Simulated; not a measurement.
Cubic perovskite TlCdF3, treated with LDA (plane waves, PAW).

Run with plane-wave cutoff 520 eV, 8×8×8 k mesh, Fermi–Dirac smearing 0.01 eV, scalar-relativistic PAW data made under PBE.

Properties against volume:

```json
[
 {"V (Å³/atom)": "15.162", "P (GPa)": "5.82", "direct gap at Γ (eV)": "7.601", "smallest gap on the k mesh (eV)": "3.299"},
 {"V (Å³/atom)": "15.485", "P (GPa)": "3.65", "direct gap at Γ (eV)": "7.347", "smallest gap on the k mesh (eV)": "3.361"},
 {"V (Å³/atom)": "15.807", "P (GPa)": "1.73", "direct gap at Γ (eV)": "7.104", "smallest gap on the k mesh (eV)": "3.417"},
 {"V (Å³/atom)": "16.130", "P (GPa)": "0.02", "direct gap at Γ (eV)": "6.872", "smallest gap on the k mesh (eV)": "3.468"},
 {"V (Å³/atom)": "16.452", "P (GPa)": "-1.50", "direct gap at Γ (eV)": "6.649", "smallest gap on the k mesh (eV)": "3.513"},
 {"V (Å³/atom)": "16.775", "P (GPa)": "-2.84", "direct gap at Γ (eV)": "6.436", "smallest gap on the k mesh (eV)": "3.553"},
 {"V (Å³/atom)": "17.098", "P (GPa)": "-4.04", "direct gap at Γ (eV)": "6.232", "smallest gap on the k mesh (eV)": "3.588"}
]
```

The fundamental gap (3.47 eV at the equilibrium volume, with added k points) lies elsewhere than Γ–Γ.

Note: the relaxation could not lower the start's symmetry, so the cell can be a saddle point above a distorted one; the volume lies 5 % below that of the published cell.

Spin–orbit coupling is not included; with these elements it can move the gap by several tenths of an eV or more.

The program is a quantum-chemistry and plane-wave code.
